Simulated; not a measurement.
The parent structure is PbI2 in the CdI2 type structure (space group P-3m1, No. 164; a = 4.559 Å, c = 6.973 Å). Axes: x lies along a and z along c of the hexagonal cell.

Perturbation: the symmetric strain tensor [0.0107 -0.0006 0.0159; -0.0006 0.0149 -0.0072; 0.0159 -0.0072 -0.0188]; the atoms relax in the strained cell.

Levels (PAW, earlier PAW set): PBE-D3(BJ) (420 eV, spin-orbit coupling left out); r2SCAN (500 eV, no SOC); HSE06 (420 eV, no spin-orbit coupling); PBE+SOC (420 eV, noncollinear with spin-orbit coupling).

At the geometry relaxed with PBE-D3(BJ), these levels gave the following band gaps, in shuffled order: (a) 1.36 eV, (b) 2.15 eV, (c) 2.85 eV, (d) 2.53 eV.

Question: Match each gap to its level.

Answer: (a) PBE+SOC; (b) PBE-D3(BJ); (c) HSE06; (d) r2SCAN.

Single points use the geometry relaxed with PBE-D3(BJ). HSE06 gaps are upper bounds (no full band path). Differences between runs with and without spin-orbit coupling are approximate. With I and Pb present, leaving out spin-orbit coupling can change the band edges. Whether these cells are dynamically stable was not tested.
